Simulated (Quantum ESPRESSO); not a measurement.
Input and output of a self-consistent single point for S (P2/c, 32 atoms in the cell) (Quantum ESPRESSO)

Method: PBEsol, GBRV 1.5 ultrasoft (PBESOL) pseudopotentials (plane waves; Quantum ESPRESSO 7.5).

Input as run:

```fortran
&control
    calculation = 'scf',
    outdir = './out',
    pseudo_dir = './',
    tprnfor = .true.,
    tstress = .true.,
/
&system
    ibrav = 0,
    nat = 32,
    ntyp = 1,
    ecutwfc = 40,
    ecutrho = 200,
    occupations = 'smearing',
    smearing = 'gaussian',
    degauss = 0.0036749,
/
&electrons
    conv_thr = 1.0e-11,
/
ATOMIC_SPECIES
S     32.0600  s_pbesol_v1.4.uspp.F.UPF
CELL_PARAMETERS angstrom
   8.3146120000     0.0000000000     0.0000000000
   0.0000000000    13.1986340000     0.0000000000
  -5.1301320000     0.0000000000     7.8640560000
ATOMIC_POSITIONS crystal
S     0.6455900000    0.6486200000    0.3203800000
S     0.3544100000    0.3513800000    0.6796200000
S     0.3544100000    0.6486200000    0.1796200000
S     0.6455900000    0.3513800000    0.8203800000
S     0.8058700000    0.4187800000    0.3368200000
S     0.1941300000    0.5812200000    0.6631800000
S     0.1941300000    0.4187800000    0.1631800000
S     0.8058700000    0.5812200000    0.8368200000
S     0.7403200000    0.5528200000    0.2136700000
S     0.2596800000    0.4471800000    0.7863300000
S     0.2596800000    0.5528200000    0.2863300000
S     0.7403200000    0.4471800000    0.7136700000
S     0.5826800000    0.3222400000    0.2018400000
S     0.4173200000    0.6777600000    0.7981600000
S     0.4173200000    0.3222400000    0.2981600000
S     0.5826800000    0.6777600000    0.7018400000
S     0.0800700000    0.2025000000    0.8786200000
S     0.9199300000    0.7975000000    0.1213800000
S     0.9199300000    0.2025000000    0.6213800000
S     0.0800700000    0.7975000000    0.3786200000
S     0.2407500000    0.9720500000    0.0195500000
S     0.7592500000    0.0279500000    0.9804500000
S     0.7592500000    0.9720500000    0.4804500000
S     0.2407500000    0.0279500000    0.5195500000
S     0.3042700000    0.1068500000    0.9599300000
S     0.6957300000    0.8931500000    0.0400700000
S     0.6957300000    0.1068500000    0.5400700000
S     0.3042700000    0.8931500000    0.4599300000
S     0.1454300000    0.8767900000    0.8203700000
S     0.8545700000    0.1232100000    0.1796300000
S     0.8545700000    0.8767900000    0.6796300000
S     0.1454300000    0.1232100000    0.3203700000
K_POINTS automatic
2 1 2  0 0 0
```

Output, abridged:

```
     Message from routine setup:
     using ibrav=0 with symmetry is DISCOURAGED, use correct ibrav instead
     G-vector sticks info
     --------------------
     sticks:   dense  smooth     PW     G-vecs:    dense   smooth      PW
     Sum        6255    4995   1405               278173   199093   29823

     bravais-lattice index     =            0
     lattice parameter (alat)  =      15.7123  a.u.
     unit-cell volume          =    5823.9035 (a.u.)^3
     number of atoms/cell      =           32
     number of atomic types    =            1
     number of electrons       =       192.00
     number of Kohn-Sham states=          115
     kinetic-energy cutoff     =      40.0000  Ry
     charge density cutoff     =     200.0000  Ry
     scf convergence threshold =      1.0E-11
     mixing beta               =       0.7000
     number of iterations used =            8  plain     mixing
     Exchange-correlation= SLA  PW   PSX  PSC
                           (   1   4  10   8   0   0   0)

     crystal axes: (cart. coord. in units of alat)
               a(1) = (   1.000000   0.000000   0.000000 )
               a(2) = (   0.000000   1.587402   0.000000 )
               a(3) = (  -0.617002   0.000000   0.945812 )

     reciprocal axes: (cart. coord. in units 2 pi/alat)
               b(1) = (  1.000000 -0.000000  0.652352 )
               b(2) = (  0.000000  0.629960 -0.000000 )
               b(3) = (  0.000000  0.000000  1.057293 )

     ./s_pbesol_v1.4.uspp.F.UPF
     Pseudo is Ultrasoft + core correction, Zval =  6.0
     Using radial grid of  907 points,  6 beta functions with:
     Q(r) pseudized with  8 coefficients,  rinner =    1.300   1.300   1.300
                                                       1.300   1.300

     atomic species   valence    mass     pseudopotential
     S                 6.00    32.06000     S ( 1.00)

   [... lines left out ...]
         5        S      tau(   5) = (   0.5980514   0.6647723   0.3185682  )
         6        S      tau(   6) = (  -0.2150534   0.9226299   0.6272433  )
   [... 21 lines left out ...]
        28        S      tau(  28) = (   0.0204923   1.4177883   0.4350071  )
        29        S      tau(  29) = (  -0.3607399   1.3918184   0.7759154  )
        30        S      tau(  30) = (   0.7437379   0.1955838   0.1698961  )
        31        S      tau(  31) = (   0.4352369   1.3918184   0.6428019  )
        32        S      tau(  32) = (  -0.0522389   0.1955838   0.3030096  )

     number of k points=     4  Gaussian smearing, width (Ry)=  0.0037
                       cart. coord. in units 2pi/alat
        k(    1) = (   0.0000000   0.0000000   0.0000000), wk =   0.5000000
        k(    2) = (   0.0000000   0.0000000  -0.5286465), wk =   0.5000000
        k(    3) = (  -0.5000000   0.0000000  -0.3261760), wk =   0.5000000
        k(    4) = (  -0.5000000   0.0000000  -0.8548225), wk =   0.5000000

     Dense  grid:   278173 G-vectors     FFT dimensions: (  72, 120,  80)

     Smooth grid:   199093 G-vectors     FFT dimensions: (  64, 108,  72)

     Initial potential from superposition of free atoms

     starting charge     191.9989, renormalised to     192.0000
     Self-consistent Calculation

     iteration #  1     ecut=    40.00 Ry     beta= 0.70
     Davidson diagonalization with overlap
     ethr =  1.00E-02,  avg # of iterations =  3.0

     Threshold (ethr) on eigenvalues was too large:
     Diagonalizing with lowered threshold

     Davidson diagonalization with overlap
     ethr =  2.33E-04,  avg # of iterations =  4.2

     total energy              =    -768.26037363 Ry
     estimated scf accuracy    <       0.41177343 Ry

     iteration #  2     ecut=    40.00 Ry     beta= 0.70
     Davidson diagonalization with overlap
     ethr =  2.14E-04,  avg # of iterations =  2.0

     total energy              =    -768.29569087 Ry
     estimated scf accuracy    <       0.02111906 Ry

     iteration #  3     ecut=    40.00 Ry     beta= 0.70
     Davidson diagonalization with overlap
     c_bands:  1 eigenvalues not converged
     c_bands:  2 eigenvalues not converged
     c_bands:  1 eigenvalues not converged
     ethr =  1.10E-05,  avg # of iterations = 19.2

     total energy              =    -768.30531259 Ry
     estimated scf accuracy    <       0.00286330 Ry

   [... 9 blocks of this kind left out ...]

     iteration # 13     ecut=    40.00 Ry     beta= 0.70
     Davidson diagonalization with overlap
     ethr =  1.04E-13,  avg # of iterations =  4.2

     total energy              =    -768.30658211 Ry
     estimated scf accuracy    <          3.0E-11 Ry

     iteration # 14     ecut=    40.00 Ry     beta= 0.70
     Davidson diagonalization with overlap
     ethr =  1.00E-13,  avg # of iterations =  1.5
     End of self-consistent calculation

          k = 0.0000 0.0000 0.0000 ( 24877 PWs)   bands (ev):

   -14.2017 -14.1005 -14.0654 -14.0193 -13.3357 -13.2815 -13.2399 -13.2317
   -13.2277 -13.1912 -13.1788 -13.1771 -11.0555 -11.0459 -11.0436 -11.0296
   -11.0283 -10.9960 -10.9816 -10.9307  -8.0853  -8.0292  -8.0001  -7.9667
    -7.9473  -7.9239  -7.9183  -7.9035  -6.0752  -6.0514  -5.6331  -5.5371
    -3.9477  -3.9060  -3.8689  -3.8202  -3.3595  -3.2873  -3.2768  -3.2739
    -3.1099  -3.0439  -2.9657  -2.8001  -2.7517  -2.2821  -2.2309  -2.0822
    -1.9616  -1.7455  -1.7063  -1.6223  -1.6125  -1.4708  -1.4690  -1.3676
    -1.2871  -1.2237  -1.1770  -1.1290  -1.0579  -1.0404  -1.0217  -0.9226
    -0.6088  -0.4907  -0.1006  -0.0726   0.8426   0.9830   0.9987   1.0169
     1.0398   1.0607   1.1789   1.1960   1.2368   1.2564   1.2664   1.3010
     1.3332   1.3995   1.4124   1.4207   1.4638   1.5178   1.5999   1.6402
     1.6413   1.6977   1.7226   1.7445   1.7739   1.8200   2.2786   2.4133
     4.8572   4.9819   5.0548   5.1908   5.1911   5.2437   5.2942   5.5379
     5.6272   5.6438   5.7419   5.7867   6.0249   6.1926   6.2493   6.3322
     6.4419   6.4688   6.5101

          k = 0.0000 0.0000-0.5286 ( 24884 PWs)   bands (ev):

   -14.1224 -14.1224 -14.0665 -14.0665 -13.3042 -13.3042 -13.2432 -13.2432
   -13.2107 -13.2107 -13.1904 -13.1904 -11.0654 -11.0654 -11.0180 -11.0180
   -10.9906 -10.9906 -10.9627 -10.9627  -8.0408  -8.0408  -7.9825  -7.9825
    -7.9616  -7.9616  -7.9037  -7.9037  -5.8771  -5.8771  -5.8039  -5.8039
    -3.9081  -3.9081  -3.8494  -3.8494  -3.2735  -3.2735  -3.1667  -3.1667
    -3.1204  -3.1204  -3.0008  -3.0008  -2.6005  -2.6005  -2.1488  -2.1488
    -1.7752  -1.7752  -1.6181  -1.6181  -1.4708  -1.4708  -1.3993  -1.3993
    -1.3448  -1.3448  -1.2699  -1.2699  -1.1086  -1.1086  -0.9991  -0.9991
    -0.4366  -0.4366  -0.3249  -0.3249   0.8730   0.8730   1.0255   1.0255
     1.0497   1.0497   1.2623   1.2623   1.3007   1.3007   1.4072   1.4072
     1.4719   1.4719   1.5034   1.5034   1.5864   1.5864   1.6481   1.6481
     1.7604   1.7604   1.8164   1.8164   1.8934   1.8934   2.0532   2.0532
   [... lines left out ...]
     the Fermi energy is     4.2961 ev
!    total energy              =    -768.30658211 Ry
   [... lines left out ...]

     convergence has been achieved in  14 iterations

     Forces acting on atoms (cartesian axes, Ry/au):

     atom    1 type  1   force =     0.00408450    0.01649905    0.02212501
     atom    2 type  1   force =    -0.00408450   -0.01649905   -0.02212501
     atom    3 type  1   force =    -0.00408450    0.01649905   -0.02212501
     atom    4 type  1   force =     0.00408450   -0.01649905    0.02212501
     atom    5 type  1   force =     0.01331871   -0.00682924    0.02347500
     atom    6 type  1   force =    -0.01331871    0.00682924   -0.02347500
   [... 21 lines left out ...]
     atom   28 type  1   force =     0.02677832   -0.00732860    0.00323419
     atom   29 type  1   force =     0.02303120   -0.01625580   -0.00436512
     atom   30 type  1   force =    -0.02303120    0.01625580    0.00436512
     atom   31 type  1   force =    -0.02303120   -0.01625580    0.00436512
     atom   32 type  1   force =     0.02303120    0.01625580   -0.00436512

     Total force =     0.159011     Total SCF correction =     0.000005

          total   stress  (Ry/bohr**3)                   (kbar)     P=       25.50
   0.00016824   0.00000000   0.00002371           24.75        0.00        3.49
   0.00000000   0.00020678   0.00000000            0.00       30.42        0.00
   0.00002371   0.00000000   0.00014509            3.49        0.00       21.34

   JOB DONE.
```

The run converged in 14 iterations.

The starting cell comes from a database of computed structures (which also holds hypothetical and non-ambient phases and stackings), without a prior relaxation at this level. Its lattice was rescaled by a random factor within 2.5 % of one.

Cost on one core of a shared machine: roughly 20 min.
